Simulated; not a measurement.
KNbO₃ under load (space group P4/mmm: the non-polar cubic perovskite squeezed along z, not the ferroelectric orthorhombic phase that is stable at room temperature), the program with PBEsol with spin-orbit coupling, rigid bands. Condition of this run: uniaxial stress zz = 2 GPa (compression positive) (the target of the relaxation). Band gap 1.49 eV, N_c = 2.59e19 cm⁻³ and N_v = 3.62e20 cm⁻³ at 300 K, conductivity masses along x (a = (3.99, 0.00, 0.00) Å; b = (0.00, 3.99, 0.00) Å; c = (0.00, 0.00, 3.97) Å) of 0.447 mₑ (electrons) and 1.89 mₑ (holes). Take k_BT = 0.02585 eV.

### Question
What built-in voltage has an abrupt junction with N_A = 1e16 and N_D = 1e18 cm⁻³, all dopants ionised?

### Answer
V_bi = E_g/e − (k_BT/e) ln(N_c N_v/(N_A N_D)) = 1.49 − 0.02585 × 13.75 = 1.13 V, for the computed gap.

### Question
Find the intrinsic carrier density and the intrinsic Fermi level.

### Answer
n_i = √(N_c N_v) exp(−E_g/2k_BT) = 9.68e19 × exp(−28.82) = 3.0e7 cm⁻³. The level lies (k_BT/2) ln(N_v/N_c) = 34 meV from mid-gap (positive towards the conduction band). Each 0.1 eV added to the gap lowers n_i by a factor of 6.9.

### Question
What thermal injection velocity √(2k_BT/πm) limits a ballistic channel along the direction named?

### Answer
8.05e6 cm/s for electrons and 3.91e6 cm/s for holes, a ratio of √(m_h/m_e) = 2.06, for dilute carriers in a single parabolic band of that mass.

Rigid bands with the computed gap, which PBEsol makes too small, so that n_i comes out far too high and V_bi too low; masses take one relaxation time for all states.
